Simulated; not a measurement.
Results of PBE (plane waves, PAW) for antifluorite Li₂S.

Run with plane-wave cutoff 520 eV, 10×10×10 k mesh, scalar-relativistic PAW data made under PBE.

Cell (relaxed at this level):

```
CELL_PARAMETERS angstrom
      0.00000     2.85278     2.85278
      2.85278     0.00000     2.85278
      2.85278     2.85278     0.00000
ATOMIC_POSITIONS crystal
  Li 0.25000 0.25000 0.25000
  Li 0.75000 0.75000 0.75000
  S  0.00000 0.00000 0.00000
```

Problem. Give the computed elastic constant C44, Poisson ratio, Young modulus, elastic constant C11 and elastic constant C12.

Solution. 
* **elastic constant C44**: 33.4 GPa
* **Poisson ratio**: 0.180
* **Young modulus**: 78.1 GPa
* **elastic constant C11**: 84.2 GPa
* **elastic constant C12**: 18.9 GPa

Elastic constants are with the ions relaxed.

Static lattice: no zero-point or thermal effects.

The result took roughly 90 core-seconds.
